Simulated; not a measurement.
Levels about the gap of amorphous Ga$_{20}$La$_{8}$S$_{42}$ (70 atoms in a cell of 1662 Å³, 3.85 g/cm³; zone centre alone, so wide bands show as single levels with stretches between that a denser mesh fills), at the geometry that PBE-D3(BJ) relaxed, where it gives 0.0 GPa on a denser mesh. The participation number counts the atoms over which a state spreads; neighbour counts take in nearby cations that are not bonded to the atom, so for La and Ga they are no coordination numbers; weights are charges in smoothed Voronoi cells. The levels come from a single point, so bond lengths are those of that geometry. Method of the levels: PBE-D3(BJ), scalar-relativistic without spin-orbit coupling. Sampling: the zone centre alone; Fermi-Dirac width 0.05 eV; no spin polarisation. At PBE the highest filled level is localised (a band-tail or defect state), while those just below it spread over more atoms. Empty levels that sit almost wholly on one La atom are probably La 4f states, which PBE tends to place too low.

A CHGNet melt-quench gave the starting glass, which DFT then relaxed. The hot cell started wider than the set density and was brought back towards it in steps. It is the lowest in DFT energy of 3 quenches. It is a model cell: composition and starting density were chosen by hand, and all elements were melted together. The geometry includes D3(BJ) dispersion. Its density started from a set value of 3.31 and ended at 3.85 g/cm³. Cooling (nominally 66 K/ps over its main leg) ran many orders faster than in experiment, which tends to leave more defects and strain. A cell of this size samples the disorder only roughly. Volume and shape were free in the relaxation.

| E - E(highest filled), eV | filling | participation number | largest on | weight La | weight S | weight Ga |
|---|---|---|---|---|---|---|
| -0.57 | filled | 26.3 | S, 2 neighbours | 0.04 | 0.89 | 0.07 |
| -0.54 | filled | 30.8 | S, 3 neighbours | 0.05 | 0.88 | 0.08 |
| -0.47 | filled | 19.2 | S, 3 neighbours | 0.06 | 0.86 | 0.08 |
| -0.43 | filled | 13.2 | S, 3 neighbours | 0.07 | 0.86 | 0.06 |
| -0.18 | filled | 21.2 | S, 3 neighbours | 0.05 | 0.78 | 0.16 |
| -0.04 | filled | 17.8 | S, 3 neighbours | 0.05 | 0.82 | 0.13 |
| 0.00 | filled | 5.3 | S, 2 neighbours | 0.01 | 0.88 | 0.10 |
| 1.73 | empty | 34.7 | Ga, 5 neighbours | 0.17 | 0.51 | 0.32 |
| 1.86 | empty | 40.3 | Ga, 7 neighbours | 0.23 | 0.49 | 0.27 |
| 1.90 | empty | 22.9 | La, 13 neighbours | 0.26 | 0.46 | 0.28 |
| 2.04 | empty | 10.9 | La, 13 neighbours | 0.44 | 0.35 | 0.21 |
| 2.12 | empty | 1.8 | La, 13 neighbours | 0.80 | 0.13 | 0.07 |
| 2.12 | empty | 6.6 | La, 13 neighbours | 0.52 | 0.32 | 0.17 |
| 2.14 | empty | 1.3 | La, 13 neighbours | 0.89 | 0.07 | 0.03 |

Most localised among these is the empty level at +2.14 eV, on a La atom, which is bonded to 6 S and has 7 cations farther out (S 2.88 Å, S 2.89 Å, S 2.90 Å, S 3.02 Å, S 3.12 Å, S 3.14 Å, Ga 3.81 Å, Ga 3.82 Å, Ga 3.89 Å, Ga 3.90 Å, La 4.79 Å, La 4.81 Å, La 4.93 Å).
